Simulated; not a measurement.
An input (plane-wave PAW DFT at the PBEsol level (420 eV), scalar-relativistic without spin-orbit coupling):

Input:
```yaml
crystal:
  lattice:
    - [2.5975994396, 1.5484657896, 4.7263126879]
    - [-2.5975994396, 1.5484657896, 4.7263126879]
    - [0, -3.0969315792, 4.7263126879]
  atoms:
    - { symbol: Li, position: [0.3568195188, 0.3568195188, 0.3568195188] }
    - { symbol: Li, position: [0.6431804812, 0.6431804812, 0.6431804812] }
    - { symbol: Nb, position: [0.1444632137, 0.1444632137, 0.1444632137] }
    - { symbol: Nb, position: [0.8555367863, 0.8555367863, 0.8555367863] }
    - { symbol: O, position: [0.2157022396, 0.5610919551, 0.9568758844] }
    - { symbol: O, position: [0.7842977604, 0.4389080449, 0.0431241156] }
    - { symbol: O, position: [0.5610919551, 0.9568758844, 0.2157022396] }
    - { symbol: O, position: [0.4389080449, 0.0431241156, 0.7842977604] }
    - { symbol: O, position: [0.9568758844, 0.2157022396, 0.5610919551] }
    - { symbol: O, position: [0.0431241156, 0.7842977604, 0.4389080449] }
basis: { ecutwfc: 420, ecutrho_ratio: 4, xc_grid: 2, fft_grid_basis: typed }
kpoints: { mp_grid: { grid: [8, 8, 8] } }
hamiltonian:
  xc: pbesol
  dispersion: none
  pseudopotentials: { kind: paw }
scf: { occupations: { method: fermi_dirac, width: 0.05 }, convergence: { dr2_threshold: 0.000000001 } }
relax: { f_tol: 0.005, max_steps: 50 }
output: { forces: true, stress: true }
checkpoint: { write: state.ck, write_every: 1000 }
```

Which symmetry and how many k-points will the program report, and about how many plane waves at Γ?

Space group P-1 (ITA 2) with 2 operations, k-points 260 of 512, and 2235 plane waves at Γ.

And the final pressure?

-3.41 GPa (compression positive).

The cells carry an imposed strain or load. Stability against distortions was not tested. The cell was made from LiNbO₃ (space group R-3, No. 148) by this change: uniaxial strain ε_yy = +3.25 %.
